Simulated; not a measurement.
## Ladder of methods for the band gap of cubic perovskite BaZrO3

Reference value: 5.3 eV (measured, temperature not stated, no zero-point or thermal correction, first of three measured values (5.3, 4.86, 4.8), which range from 4.8 to 5.3; as tabulated in Lindman et al. (2015), arXiv:1503.06612).

| level (code) | value (eV) | cell (Å³/atom) | difference (eV) |
|---|---|---|---|
| BLYP | 3.33 | 14.72 | -1.97 |
| rVV10 | 3.18 | 15.23 | -2.12 |
| r²SCAN-D4 | 3.75 | 14.80 | -1.55 |
| r²SCAN0 | 5.86 | 14.72 | +0.56 |

Closest of the ranked levels to 5.3 eV: r²SCAN0 (+0.56 eV), though against the lowest measured value, 4.8 eV, r²SCAN0 and r²SCAN-D4 miss by about as much, on opposite sides. Farthest off among them: rVV10 (-2.12 eV).

Semilocal Kohn–Sham gaps run low as a rule, and all computed gaps are for a static lattice, while measured ones hold electron–phonon shifts unless said otherwise. Spin–orbit coupling is included only where a level's name says +SOC; with heavier elements it mostly lowers gaps and can invert bands.  rVV10, r²SCAN-D4: the gap is read on the k mesh or supercell of the run alone and can be too large. Values are at the measured cell; rVV10 at the level's own equilibrium cell; r²SCAN-D4 at the level's own equilibrium cell. Cutoffs and k meshes differ between the levels. The program's density-functional and Hartree–Fock values are scalar-relativistic unless marked +SOC, with PAW data made under PBE.

Differences are worked out from the printed values.

The program is an electronic-structure code.
